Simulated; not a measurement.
CdSe: response to strain

Take CdSe in the zinc blende structure (space group F-43m, No. 216; a = 6.1964 Å) as the base. Axes: x, y, z lie along the cube axes.

Strains are applied to the cell and any free atomic positions relax; under biaxial strain the out-of-plane vector relaxes too; under stress the whole cell relaxes.

Levels (PAW, earlier PAW set): PBE (420 eV, no spin-orbit coupling); r2SCAN (500 eV, without spin-orbit coupling).

The base cell above is that of PBE; each level relaxes its own structures.

Notes on the quantities. energy relative to the base: free energy F.

```json
[
 {"case": "biaxial strain −4.63 %, plane normal [001], relaxed out of plane", "energy relative to the base, PBE": "+18 meV/atom", "energy relative to the base, r2SCAN": "+18 meV/atom"},
 {"case": "biaxial strain −0.20 %, plane normal [110], relaxed out of plane", "energy relative to the base, PBE": "+0.1 meV/atom", "energy relative to the base, r2SCAN": "+0.1 meV/atom"},
 {"case": "biaxial strain +3.82 %, plane normal [110], relaxed out of plane", "energy relative to the base, PBE": "+19 meV/atom", "energy relative to the base, r2SCAN": "+20 meV/atom"},
 {"case": "isotropic strain −0.59 %", "energy relative to the base, PBE": "+1.3 meV/atom", "energy relative to the base, r2SCAN": "+1.5 meV/atom"},
 {"case": "isotropic strain +0.56 %", "energy relative to the base, PBE": "+1.2 meV/atom", "energy relative to the base, r2SCAN": "+1.3 meV/atom"},
 {"case": "isotropic strain +1.24 %", "energy relative to the base, PBE": "+5.5 meV/atom", "energy relative to the base, r2SCAN": "+6.1 meV/atom"},
 {"case": "uniaxial strain ε_zz = +0.70 %", "energy relative to the base, PBE": "+0.3 meV/atom", "energy relative to the base, r2SCAN": "+0.3 meV/atom"},
 {"case": "uniaxial stress, 0.5 GPa tension along z", "energy relative to the base, PBE": "+0.9 meV/atom", "energy relative to the base, r2SCAN": "+0.8 meV/atom"},
 {"case": "strain tensor (xx, yy, zz, yz, xz, xy) = (−0.85, +0.12, −1.99, +0.73, +0.26, −0.49) %", "energy relative to the base, PBE": "+4.2 meV/atom", "energy relative to the base, r2SCAN": "+4.6 meV/atom"},
 {"case": "uniaxial stress, 2 GPa compression along x", "energy relative to the base, PBE": "+26 meV/atom", "energy relative to the base, r2SCAN": "+33 meV/atom"},
 {"case": "tensor shear ε_xz = −2.31 %", "energy relative to the base, PBE": "+4.3 meV/atom", "energy relative to the base, r2SCAN": "+4.3 meV/atom"},
 {"case": "strain tensor (xx, yy, zz, yz, xz, xy) = (−0.26, −0.12, +1.90, +0.48, +0.35, −0.11) %", "energy relative to the base, PBE": "+1.7 meV/atom", "energy relative to the base, r2SCAN": "+1.8 meV/atom"}
]
```

The two levels differ by at most about 7.1 meV/atom. Near ties aside, they put the cases in the same order.

A biaxial case was relaxed in a doubled cell and then solved in the primitive one. Stability under load was not tested beyond the relaxation.
